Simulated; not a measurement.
Take CsSnI₃ in the cubic perovskite structure (space group Pm-3m, No. 221; a = 6.2251 Å) as the base.

Calculations: r2SCAN (PAW; 500 eV plane waves; no spin-orbit coupling), earlier PAW set.

Before the change:

The magnetic state is not spin-polarised. This run was made without spin polarisation, so its site moments are zero by construction.

One thing is altered: H takes the place of Cs on all its sites, then the cell is relaxed with the cubic symmetry kept, which holds H at the centre of its iodine cage. The new run is spin-polarised, with one formula unit per cell.

Problem. What does the calculation give for the magnetic state after the change?

Solution. The magnetic state goes from not spin-polarised to ferromagnetic.

Problem. Predict the new largest site moment.

Solution. The largest site moment goes from zero to 0.95 μB. It sits on H, which is 4.21 Å from the nearest iodine and keeps the unpaired electron of a nearly free atom. H free to leave the centre could bond to iodine and lose this moment; that was not tested.

Other magnetic orders, which the real material may have, were not ruled out. Whether these cells are dynamically stable was not tested. As relaxed here, SnHI3 is a hypothetical phase, not in the database extracts checked. Many cubic perovskites are stable only at high temperature; tilts and polar distortions were not tested.
